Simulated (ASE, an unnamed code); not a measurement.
A thermal frame of Li3OCl (antiperovskite; a metastable compound), cell Li24Cl8O8, started from the crystal [in the CHGNet run: it stayed crystalline; mean temperature 308 K (target 300 K); density 1.93 g/cm³, volume +4 % from the start crystal's], from MD with the machine-learned potential CHGNet 0.3.0 in ASE at 300 K. Computed with HSE06 (plane waves, PAW; the unnamed code).

```yaml
plane_wave_cutoff: 420 eV
k-points: Γ only
Fermi-Dirac width: 0.026 eV
spin: not polarised; no spin-orbit coupling
```

A check of the k-sampling: on the last frame of the same run a denser mesh moved the PBE forces by 0.026 eV/Å rms, the static pressure by -0.69 GPa and the free energy by -23 meV/atom. Warnings of the run: stress exchange threshold loose, stress scf threshold loose. CHGNet's forces on these frames are only 0.80 times the DFT ones, so the atoms are displaced more than DFT's own dynamics would at this temperature.

```yaml
crystal:
  lattice:
    - [7.92533, 0.00000, 0.00000]
    - [0.00000, 7.92533, 0.00000]
    - [0.00000, 0.00000, 7.92533]
  atoms:
    - { symbol: O, position: [0.19608, 0.22748, 0.24530] }
    - { symbol: Cl, position: [0.95456, 0.95476, 0.00013] }
    - { symbol: Li, position: [0.18977, 0.23527, 0.99741] }
    - { symbol: Li, position: [0.22083, 0.97187, 0.21311] }
    - { symbol: Li, position: [0.94020, 0.20284, 0.25238] }
    - { symbol: O, position: [0.21642, 0.21872, 0.74545] }
    - { symbol: Cl, position: [0.98400, 0.98241, 0.51474] }
    - { symbol: Li, position: [0.22784, 0.19081, 0.48562] }
    - { symbol: Li, position: [0.19672, 0.95701, 0.75275] }
    - { symbol: Li, position: [0.96824, 0.23235, 0.72421] }
    - { symbol: O, position: [0.20965, 0.71069, 0.24163] }
    - { symbol: Cl, position: [0.96496, 0.47179, 0.98292] }
    - { symbol: Li, position: [0.20208, 0.68724, 0.00050] }
    - { symbol: Li, position: [0.19294, 0.47761, 0.28978] }
    - { symbol: Li, position: [0.96317, 0.72915, 0.25678] }
    - { symbol: O, position: [0.21950, 0.71714, 0.71915] }
    - { symbol: Cl, position: [0.95067, 0.47852, 0.51013] }
    - { symbol: Li, position: [0.24438, 0.77124, 0.49190] }
    - { symbol: Li, position: [0.19733, 0.47321, 0.71126] }
    - { symbol: Li, position: [0.96089, 0.69735, 0.72117] }
    - { symbol: O, position: [0.69864, 0.22999, 0.22470] }
    - { symbol: Cl, position: [0.47174, 0.96012, 0.95773] }
    - { symbol: Li, position: [0.66116, 0.24091, 0.97798] }
    - { symbol: Li, position: [0.72729, 0.97969, 0.22765] }
    - { symbol: Li, position: [0.45740, 0.25975, 0.25573] }
    - { symbol: O, position: [0.69517, 0.23371, 0.74618] }
    - { symbol: Cl, position: [0.47993, 0.00985, 0.45510] }
    - { symbol: Li, position: [0.71481, 0.27105, 0.47008] }
    - { symbol: Li, position: [0.70049, 0.96810, 0.72864] }
    - { symbol: Li, position: [0.44613, 0.26123, 0.75276] }
    - { symbol: O, position: [0.71683, 0.72995, 0.22326] }
    - { symbol: Cl, position: [0.47182, 0.48004, 0.00631] }
    - { symbol: Li, position: [0.74899, 0.74096, 0.98911] }
    - { symbol: Li, position: [0.71986, 0.48767, 0.19176] }
    - { symbol: Li, position: [0.46459, 0.73300, 0.20870] }
    - { symbol: O, position: [0.71752, 0.72212, 0.74352] }
    - { symbol: Cl, position: [0.48833, 0.49924, 0.48017] }
    - { symbol: Li, position: [0.70117, 0.72552, 0.48026] }
    - { symbol: Li, position: [0.69225, 0.48275, 0.76902] }
    - { symbol: Li, position: [0.45776, 0.72530, 0.75905] }
```

Task: Give the forces on all atoms (eV/Å).

Result: 
```
atom              Fx Fy Fz
----  --------------------
O1     0.291 -0.059 -0.041
Cl2      0.600 0.332 0.072
Li3     0.010 0.086 -0.039
Li4     -0.089 0.100 0.083
Li5     0.512 0.360 -0.353
O6     -0.388 0.579 -0.208
Cl7   -0.279 -0.056 -0.416
Li8    -0.210 -0.091 0.192
Li9      0.136 0.371 0.209
Li10   -0.433 -0.093 0.235
O11      0.156 0.856 0.107
Cl12    0.075 0.163 -0.100
Li13   -0.136 0.058 -0.146
Li14   0.037 -0.169 -0.250
Li15    0.107 0.009 -0.179
O16    -0.167 -0.080 0.717
Cl17   0.167 -0.249 -0.396
Li18  -0.101 -0.422 -0.388
Li19     0.087 0.044 0.009
Li20    -0.038 0.287 0.061
O21      0.797 0.277 0.242
Cl22   -0.470 -0.040 0.498
Li23    0.557 -0.592 0.319
Li24  -0.657 -0.008 -0.159
Li25  -0.003 -0.293 -0.116
O26     0.183 0.232 -0.335
Cl27   -0.342 -0.609 0.162
Li28   -0.494 -0.177 0.519
Li29     0.009 0.453 0.190
Li30   0.376 -0.621 -0.328
O31      0.275 0.058 0.723
Cl32   -0.294 0.007 -0.371
Li33   -0.236 0.109 -0.365
Li34   -0.064 -0.151 0.333
Li35    0.162 -0.157 0.181
O36    -0.287 0.184 -0.345
Cl37   -0.405 -0.335 0.059
Li38   -0.069 -0.240 0.091
Li39   0.359 -0.097 -0.432
Li40   0.264 -0.028 -0.035
```
